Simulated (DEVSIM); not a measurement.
System: Schottky contact on n-type CdTe, at 400 K.

| layer (left to right) | material | thickness (μm) | Nd (cm⁻³) | τn (s) | τp (s) |
|---|---|---|---|---|---|
| 1 | CdTe | 13.0 | 2.3e16 | 4.5e-10 | 4.5e-10 |
| 2 | CdTe | 0.630 | 5.5e17 | 4.5e-10 | 4.5e-10 |

Left contact: Schottky, work function 4.94 eV, emission velocity 2.3e6 cm/s. Right contact: ohmic. Voltage is applied to the left contact. Recombination: SRH at mid-gap, Auger. Mobility is μmin + (μ − μmin)/(1 + (N/Nref)^α).

This is a model device: material constants are rounded textbook-type values typed into the input, and sizes, dopings and lifetimes were drawn at random. Values at 300 K; Nc and Nv go as T^1.5, mobilities as T to minus their exponent, the gap by Varshni's rule with the affinity fixed.

```csv
parameter,CdTe
gap (eV),1.5
affinity (eV),4.28
permittivity,10.2
Nc (cm⁻³),8e17
Nv (cm⁻³),1.8e19
μn (cm²/Vs),1000
μp (cm²/Vs),80
"μn,min",100
"μp,min",10
"Nref,n",1e17
"Nref,p",1e17
αn,0.6
αp,0.6
T exponent of μn,1.7
T exponent of μp,1.5
Cn (cm⁶/s),1e-30
Cp (cm⁶/s),1e-30
Varshni α (eV/K),0.00031
Varshni β (K),108
```

DEVSIM, 1D drift-diffusion, Boltzmann statistics, complete ionisation; no tunnelling, impact ionisation, image-force lowering or self-heating. Metal contacts follow the ideal Schottky-Mott rule: no Fermi-level pinning, no interface dipoles.

The metal work function was swept, all else fixed.

| metal work function (eV) | dark forward voltage at 1 A/cm² (V) | potential step across the device at zero bias (V) | dark forward voltage at 100 A/cm² (V) |
|---|---|---|---|
| 4.79 | 0.072 | 0.482 | 0.302 |
| 4.84 | 0.117 | 0.532 | 0.352 |
| 4.89 | 0.166 | 0.582 | 0.402 |
| 4.94 | 0.216 | 0.632 | 0.452 |
| 4.99 | 0.266 | 0.682 | 0.502 |
| 5.04 | 0.316 | 0.732 | 0.552 |
| 5.09 | 0.366 | 0.782 | 0.602 |
| 5.14 | 0.416 | 0.832 | 0.652 |

From the first row to the last the dark forward voltage at 1 A/cm² goes from 0.072 to 0.416. From the first row to the last the potential step across the device at zero bias goes from 0.482 to 0.832.
